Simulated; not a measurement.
Consider the following.

```
CELL_PARAMETERS angstrom
      0.03974     2.29843     2.24191
      2.29843     0.03974     2.24191
      2.33817     2.33817     0.00000
ATOMIC_POSITIONS crystal
  B  0.00148 0.00148 0.99852
  P  0.24852 0.24852 0.25148
```

Computed with PBE with spin-orbit coupling, rigid bands (plane waves, PAW). Condition of this run: uniaxial stress along [110] of -12 GPa (compression positive) (the target of the relaxation). Cell: cell and atoms relaxed with PBEsol, then loaded as said.

**Question.** Predict the hole conductivity mass (n e² τ/σ) at 300 K, by direction if it differs.

**Answer.** 0.33 (x), 0.33 (y), 0.48 (z) mₑ.

**Question.** Predict the electron conductivity mass (n e² τ/σ) at 300 K, by direction if it differs.

**Answer.** 0.25 (x), 0.25 (y), 4.1 (z) mₑ.

**Question.** And the band gap?

**Answer.** 0.79 eV at this level; semilocal functionals usually fall short of the measured gap.

The masses are taken from the diagonal elements of σ along the Cartesian axes. Under this stress σ also has an xy element, so equal values for x and y don't mean isotropy in the plane: electrons are much lighter along [110] than along [1-10]. Rigid bands, one relaxation time for all states, no polarons. Geometry: cell and atoms relaxed with PBEsol.
